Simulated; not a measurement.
```yaml
crystal:
  lattice:
    - [0.00000, 2.91299, 2.91299]
    - [2.91299, 0.00000, 2.91299]
    - [2.91299, 2.91299, 0.00000]
  atoms:
    - { symbol: P, position: [0.25000, 0.25000, 0.25000] }
    - { symbol: In, position: [0.00000, 0.00000, 0.00000] }
```

Dynamical quadrupoles are not included, which affects long acoustic waves in this non-centrosymmetric crystal.

Q: By how much do the lattice constants and the volume change from 300 K to 500 K (quasi-harmonic lattice dynamics, LDA density-functional theory (plane waves, PAW)), and how far does the bulk modulus soften?

A: a by 0.10 %, the volume by 0.30 %; B_T goes from 68.1 to 66.2 GPa. No phase change or melting is allowed for: the numbers belong to this structure as given.

The program is an electronic-structure code.
